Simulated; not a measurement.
BN, response to strain

Consider BN in the zinc blende structure (space group F-43m, No. 216; a = 3.6057 Å).

Strains are applied to the cell and any free atomic positions relax.

Method: Kohn–Sham DFT with the PBEsol functional, run with PAW and 420 eV plane waves, scalar-relativistic without spin-orbit coupling.

Candidates:
(a) isotropic strain +2.50 %
(b) isotropic strain +0.50 %
(c) isotropic strain +2.00 %
(d) isotropic strain +3.00 %

Notes on the quantities. energy relative to the base: free energy F.

**Question.** Order them by energy relative to the base, highest first.

**Answer.** (d) isotropic strain +3.00 % (+53 meV/atom), (a) isotropic strain +2.50 % (+37 meV/atom), (c) isotropic strain +2.00 % (+24 meV/atom), (b) isotropic strain +0.50 % (+1.6 meV/atom)

Stability against distortions was not tested.
